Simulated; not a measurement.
**H interstitial (metastable zinc-blende AlN host)**

Level of theory: PBE, PAW (plane waves to 420 eV). A 2×2×2 supercell of 64 sites was used; the energies come from a 2×2×2 shifted sampling of its zone. Site at the start: void with 4Al nearest. Charged cells carry a point-charge image correction with potential alignment at far atoms. Dielectric constants: PBE linear response of the host. Host gap at this level: 3.31 eV. A cell of this size leaves errors of a few tenths of an eV. PBE underestimates the host's gap, which shifts levels and can delocalise carriers. Spin–orbit coupling is left out. Each state is the lowest found from its start.

Formation energies E_f are given with the Fermi level at the valence-band maximum. Chemical conditions: Al-rich (Δμ(H) = -0.003 eV, bounded by AlH3 (R-3c); only phases computed here count, gases as isolated molecules at 0 K); N-rich (Δμ(H) = -0.34 eV, bounded by NH3 molecule; only phases computed here count, gases as isolated molecules at 0 K). Reference phases: H: H2 molecule in a box.

The name describes the start; the neighbours show where the added atom ended.

```
charge         moment (μB)  largest move off a lattice site (Å)                neighbours of the added atom at the end (Å)  image correction with alignment (eV)  E_f, Al-rich (eV)  E_f, N-rich (eV)
------  ------------------  -----------------------------------  ---------------------------------------------------------  ------------------------------------  -----------------  ----------------
+1      not spin-polarised                                 0.15  N 1.05, Al 2.02, Al 2.02, Al 2.02, N 2.25, N 2.25, N 2.25                                  0.28              -0.35             -0.02
0*                     1.0                                 0.17  N 1.05, Al 2.03, Al 2.03, Al 2.03, N 2.26, N 2.26, N 2.26                                     –                  –                 –
−1*     not spin-polarised                                 0.19  N 1.04, Al 2.05, Al 2.05, Al 2.05, N 2.26, N 2.26, N 2.27                                     –                  –                 –
```

* At this level the carrier isn't localised at the defect: at charge 0 electrons occupy the conduction band; at charge −1 electrons occupy the conduction band. Such a state is shallow or no state of the defect, and this cell gives it no level. All three charges ended with H bonded to N. A hydride ion (H⁻) among Al neighbours, the usual acceptor form of interstitial H in nitrides, wasn't reached and may lie well below the −1 state here, so these rows don't show that H is only a donor.

No other site or start that was run ended lower by more than 0.1 eV.

Flagged in the runs: a doubtful potential alignment, a strain field that reaches the edge of the cell.
